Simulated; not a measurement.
Surface energy of the (112) surface of tetragonal MoSi2 in its 1x1 cell (cut with top plane Si, bottom plane Si), outermost plane spacing 0.65 Å in the ideal cut, worked from total energies, which count from the potentials' own zero.

Calculation: PBE (plane waves to 420 eV, PAW).

Set-up: 18 atoms, Mo6Si12, 11.1 Å thick at the start; mesh 8x8x1; 0.1 eV smearing; dipole correction on; all atoms relaxed; symmetry of the start imposed; no spin, no spin-orbit, no U.

```json
[
 {"quantity": "slab, Mo6Si12", "value": "-37368.5120 eV"},
 {"quantity": "bulk cell, MoSi2, on the slab's in-plane mesh", "value": "-6229.1242 eV"},
 {"quantity": "area of one face", "value": "20.684 Å²"}
]
```

### Question
What surface energy follows, as the mean over the slab's two faces?

### Answer
the slab holds N = 6 bulk cells, so E(slab) − N·E(bulk) = 6.233 eV. Divided by 2A = 41.37 Å² this is 150.7 meV/Å², and with 1 eV/Å² = 16.02 J/m², γ = 2.41 J/m².
